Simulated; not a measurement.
The reference is TlBr in the CsCl type structure (space group Pm-3m, No. 221; a = 4.053 Å). Axes: x, y, z lie along the cube axes.

Method: PBE/PAW, no spin-orbit coupling.

For the base:

| Item | Result |
|---|---|
| Shortest interatomic distance | 3.510 Å |
| Electron mass | 0.18 mₑ along k, 0.24 mₑ across (at X) |
| Band gap | 1.99 eV |

One thing is altered: a pure shear with ε_xy = ε_yx = 0.0029, atoms relaxed at fixed cell.

Task: How does this affect the stress, shortest interatomic distance, electron mass and band gap?

Result: The stress (xx, yy, zz, yz, xz, xy; compression positive) comes out as (-0.01, -0.01, -0.01, 0.00, 0.00, -0.03) GPa; the shortest interatomic distance falls by 0.007 Å (3.510 Å → 3.503 Å); the electron mass remains 0.18 mₑ along k, 0.24 mₑ across (at X); the band gap stays 1.99 eV.

With Tl present, leaving out spin-orbit coupling can change the band edges. The cells carry an imposed strain or load. Effective masses come from finite differences of ±0.01 Å⁻¹. Along k means along the line from Γ to the band edge. No phonon test of stability was made.
